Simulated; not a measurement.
# Re: response to strain

The reference is Re in the hcp (Mg type) structure (space group P6_3/mmc, No. 194; a = 2.7764 Å, c = 4.4809 Å; relaxed with 0.1 eV smearing). Axes: x lies along a and z along c of the hexagonal cell.

Strains are applied to the cell and any free atomic positions relax.

Level of theory: PBE, no spin-orbit coupling.

Notes on the quantities. energy relative to the base: free energy F; pressure: mean of the normal stresses, compression positive.

```tsv
case	energy relative to the base	shortest interatomic distance	pressure
base	0 meV/atom	2.755 Å	0.0 GPa
tensor shear ε_xz = +0.29 %	+0.2 meV/atom	2.748 Å	0.0 GPa
tensor shear ε_xz = +1.71 %	+8.7 meV/atom	2.717 Å	0.3 GPa
tensor shear ε_xz = +1.14 %	+3.9 meV/atom	2.729 Å	0.1 GPa
tensor shear ε_xz = +1.43 %	+6.1 meV/atom	2.723 Å	0.2 GPa
tensor shear ε_xz = +2.00 %	+12 meV/atom	2.711 Å	0.4 GPa
tensor shear ε_xz = +0.86 %	+2.2 meV/atom	2.735 Å	0.1 GPa
tensor shear ε_xz = +0.57 %	+1.0 meV/atom	2.742 Å	0.0 GPa
```

No phonon test of stability was made. All final runs are without spin polarisation.
